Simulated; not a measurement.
SnS (Cmcm, No. 63, 4 atoms in the cell; start mp-1379; a measured phase of this formula has another space group)

Calculation: PBE-D3(BJ) (PAW).

Cell: relaxed at this level.

For SnS (Cmcm, No. 63, 4 atoms in the cell; start mp-1379; a measured phase of this formula has another space group), the interlayer binding energy is 14.9 meV/Å². The layer repeat distance is 5.508 Å.

Note: the relaxation could not lower the start's symmetry, so the cell can be a saddle point above a distorted one.

Spin–orbit coupling is not included.

A start named mp-… is a Materials Project structure, which need not be a measured phase.
